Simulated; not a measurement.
Here is the system:

```yaml
crystal:
  lattice:
    - [0.00000, 2.87809, 2.57553]
    - [2.87809, 0.00000, 2.57553]
    - [2.87809, 2.87809, 0.00000]
  atoms:
    - { symbol: Al, position: [0.00000, 0.00000, 0.00000] }
    - { symbol: P, position: [0.25000, 0.25000, 0.25000] }
```

Level of theory: PBE with spin-orbit coupling, rigid bands (plane waves, PAW). Condition of this run: biaxial stress in (001) of -5.6 GPa (compression positive) (the target of the relaxation). Cell: cell and atoms relaxed with PBEsol, then loaded as said.

Task: Predict the electron conductivity mass (n e² τ/σ) at 300 K, by direction if it differs.

Result: 0.33 (x), 0.33 (y), 1.37 (z) mₑ.

Task: What conductivity effective mass do dilute holes have at 300 K?

Result: 0.62 (x), 0.62 (y), 0.28 (z) mₑ.

Task: And the band gap?

Result: 1.06 eV at this level; semilocal functionals usually fall short of the measured gap.

Rigid bands, one relaxation time for all states, no polarons. Geometry: cell and atoms relaxed with PBEsol.
